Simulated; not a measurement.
Consider SnO (space group P4/nmm, No. 129; layered, stacked along the Cartesian z axis; relaxed with 0.1 eV smearing).

```xyz
4
Lattice="3.7685 0.0000 0.0000 0.0000 3.7685 0.0000 0.0000 0.0000 4.5571" Properties=species:S:1:pos:R:3 pbc="T T T"
Sn     1.8843     0.0000     3.4004
Sn     0.0000     1.8843     1.1567
O      1.8843     1.8843     0.0000
O      0.0000     0.0000     0.0000
```

Level of theory: PBEsol-D3(BJ), without spin-orbit coupling.

Strains are applied to the cell and any free atomic positions relax.

One change was made to it. Results:

| quantity | base | after |
|---|---|---|
| energy relative to the base (free energy F) | 0 meV/atom | +1.0 meV/atom |
| largest internal atomic displacement | – | 0.013 Å |

Q: What was done to the base?
(A) isotropic strain −0.60 %
(B) isotropic strain −3.00 %
(C) isotropic strain −1.80 %
(D) isotropic strain −2.40 %
(E) isotropic strain −1.20 %

A: A, isotropic strain −0.60 %. For comparison, the energy relative to the base in the other runs: isotropic strain −3.00 % gives +27 meV/atom; isotropic strain −1.20 % gives +4.0 meV/atom; isotropic strain −2.40 % gives +17 meV/atom; isotropic strain −1.80 % gives +9.1 meV/atom.

No phonon test of stability was made. The final runs are not spin-polarised.
